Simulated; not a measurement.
Results of PBE-D3(BJ) (plane waves, PAW) for AlCl₃ (C2/m, No. 12).

Settings: plane-wave cutoff 500 eV, scalar-relativistic PAW data made under PBE.

Computed at the level's own relaxed cell.

Problem. Predict the volume per atom.

Solution. 
volume per atom: 22.49 Å³/atom

Static lattice: no zero-point or thermal effects.

The result took roughly 50 core-seconds.
